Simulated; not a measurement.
## How the enthalpy of formation of Y₂Si (model structure, started from the Cu2Sb type, P4/nmm, No. 129, 6 atoms in the cell) moves with the method

No measured value is used here.

| level (code) | value (eV/atom) |
|---|---|
| PBE | -0.538 |
| PBEsol | -0.577 |
| PBE-D3(BJ) | -0.581 |

Each level is taken at its own relaxed cell. The program's density-functional and Hartree–Fock values are scalar-relativistic unless marked +SOC, with PAW data made under PBE.

A model structure was made by putting elements into a prototype or built by hand; it is no filed structure, need not be a known phase, and can be a saddle point held by its symmetry.

The program is a quantum-chemistry and plane-wave code.
